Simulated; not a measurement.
Terminations of the (10-11) face of bulk 2H WSe2 against the chemical potential of Se. Δμ(Se) runs from -0.84 eV (W-rich) to 0 (Se-rich), a span set by the bulk's formation energy; reservoirs: trigonal Se, bcc W. Values are surface energies in J/m², without vibrational terms. Labels give the top and bottom planes; other terminations than these are not in the comparison.

Calculation: PBE with D3(BJ) dispersion (plane waves to 420 eV, PAW), slabs relaxed in the 1x1 surface cell. The Se / Se slab was run with spin polarisation and keeps local moments that nearly cancel; the W / W slab was run without spin.

```tsv
Δμ(Se) (eV)	W / W (stoichiometric)	Se / Se (excess 2 Se)
-0.84	1.87	1.45
-0.67	1.87	1.39
-0.50	1.87	1.32
-0.34	1.87	1.26
-0.17	1.87	1.20
0.00	1.87	1.14
```
